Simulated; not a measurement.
We consider NiAs-type CoSb, described by PBE (PAW).

Output (set-up and result lines):

```
WARN the atoms were moved onto the symmetric positions of the space group found under crystal.symmetry.tolerance 1.0e-5 (fractional …
Crystal: 4 atoms, lattice volume = 68.127 Å³
Basis set: ecut = 520 eV, 1849 PW (Γ), exchange–correlation on 60×60×80 points (8 copies of the dense FFT grid, shifted against one another)
Bands: 39, of which v1, the nominal top of the filled ones, is band 32 counted from 1 (31 counted from 0)
Symmetry: 24 space group operations
Space group: P63/mmc (ITA 194), of the structure as read, at distance tolerance 4.1e-5 Å
k-points: 259 of 3888
Functional: x = pbe(κ = 0.804, μ = 0.2195149727645171), c = pbe(β = 0.06672455060314922)
SCF iter   1: F=—  HF=-23221.841090 eV  |F-HF|=—  |Δ(HF+E_count)|=         —  Δρ=4.63e-3  dr2=9.92e-3
SCF iter   2: F=—  HF=-23221.840498 eV  |F-HF|=—  |Δ(HF+E_count)|=   5.91e-4  Δρ=1.85e-3  dr2=1.85e-3
  ...
SCF iter   8: F=—  HF=-23221.840427 eV  |F-HF|=—  |Δ(HF+E_count)|=  4.40e-10  Δρ=1.98e-6  dr2=4.02e-9
SCF iter   9: F=-23221.840427 eV  HF=-23221.840427 eV  |F-HF|=2.91e-11  |Δ(HF+E_count)|=  5.86e-10  Δρ=4.65e-7  dr2=1.92e-10
SCF 1 converged in 9 iterations: F = -23221.840427 eV  dr2 = 1.92e-10
SCF converged after 9 iterations
Free energy (F): -23221.840427 eV
Internal energy: -23221.818097 eV  (E = F + TS)
E sigma→0 (E₀):  -23221.829262 eV
Fermi energy:    15.230454 eV
--- Forces (eV/Å), atoms counted from 1 ---
  atom   1  Co    -0.00000000     0.00000000     0.00000000
  atom   2  Co     0.00000000    -0.00000000    -0.00000000
  atom   3  Sb     0.00000000     0.00000000     0.00000000
  atom   4  Sb     0.00000000    -0.00000000     0.00000000
--- Stress (GPa, compression-positive) ---
       -1.141565       0.000000       0.000000
       -0.000000      -1.141565       0.000000
        0.000000       0.000000       0.097634
  P = ⅓ Tr σ = -0.7285 GPa (-7.285 kbar)
```

Question: Write an input file that produces this run.

Answer: One answer among several that fit: 
Input:
```yaml
crystal:
  lattice:
    - [-1.95, -3.377499, 0.0]
    - [-1.95, 3.377499, 0.0]
    - [0.0, 0.0, -5.172]
  atoms:
    - { symbol: Co, position: [0.0, 0.0, 0.5] }
    - { symbol: Co, position: [0.0, 0.0, 0.0] }
    - { symbol: Sb, position: [0.333333, 0.666666, 0.25] }
    - { symbol: Sb, position: [0.666667, 0.333334, 0.75] }
basis:
  ecutwfc: 520
  ecutrho_ratio: 4
  xc_grid: 2
kpoints:
  mp_grid: { grid: [18, 18, 12] }
hamiltonian:
  xc: pbe
  dispersion: none
  pseudopotentials: { kind: paw }
scf:
  occupations: { method: fermi_dirac, width: 0.05 }
  convergence: { dr2_threshold: 0.0000000004 }
output:
  forces: true
  stress: true
  eigenvalues: true
```

Note: cell and atoms aren't relaxed at this level (pressure -0.7 GPa).
